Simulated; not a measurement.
The reference is CdGa₂Te₄ (space group I-4, No. 82).

```yaml
crystal:
  lattice:
    - [-3.05243, 3.05243, 5.89397]
    - [3.05243, -3.05243, 5.89397]
    - [3.05243, 3.05243, -5.89397]
  atoms:
    - { symbol: Cd, position: [0.00000, 0.00000, 0.00000] }
    - { symbol: Ga, position: [0.75000, 0.25000, 0.50000] }
    - { symbol: Ga, position: [0.50000, 0.50000, 0.00000] }
    - { symbol: Te, position: [0.38648, 0.41911, 0.52605] }
    - { symbol: Te, position: [0.58089, 0.10694, 0.96737] }
    - { symbol: Te, position: [0.89306, 0.86043, 0.47395] }
    - { symbol: Te, position: [0.13957, 0.61352, 0.03263] }
```

Cartesian axes are those of the cell as printed.

The values are results of PBEsol, scalar-relativistic without spin-orbit coupling, not measurements.

Modification: uniaxial strain ε_xx = +0.75 %, all other strain components held at zero, atoms relaxed at fixed cell.

**Question.** Predict the stress tensor and what it implies for the stiffness.

**Answer.** Stress of the strained cell less that of the base (GPa, compression positive):
```
  -0.33    0.00    0.00
   0.00   -0.14    0.00
   0.00    0.00   -0.18
```

Then −Δσ_ii/ε with ε = 0.0075 gives relaxed-ion elastic constants: C11 ≈ 44 GPa.

Stability against distortions was not tested.
